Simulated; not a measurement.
The parent structure is InP in the zinc blende structure (space group F-43m, No. 216; a = 5.879 Å). Axes: x, y, z lie along the cube axes.

Method: PBEsol (PAW; 420 eV plane waves; no spin-orbit coupling).

Base values:

```
Item                                 Value
---------------------  -------------------
Volume per atom                   25.39 Å³
Band gap                           0.57 eV
Valence-band top at Γ  0.00, 0.00, 0.00 eV
```

Now apply this change: uniaxial stress, 5 GPa compression along z; all other stress components relax to zero.

Problem. Estimate the effect on the volume per atom, energy relative to the base, band gap and valence-band top at Γ.

Solution. The volume per atom drops by 0.958 Å³ (25.39 Å³ → 24.44 Å³); the energy rises by 65 meV/atom; the band gap drops by 0.36 eV to 0.21 eV; the valence-band top at Γ (three highest levels, from the VBM) becomes 0.00, -0.69, -0.69 eV (base: 0.00, 0.00, 0.00 eV).

Load acts through the strain it causes; cell and atoms are relaxed under it. Stability under load was not tested beyond the relaxation. A zero or small gap of InP under uniaxial stress, 5 GPa compression along z can be the functional's error rather than a property of the material.
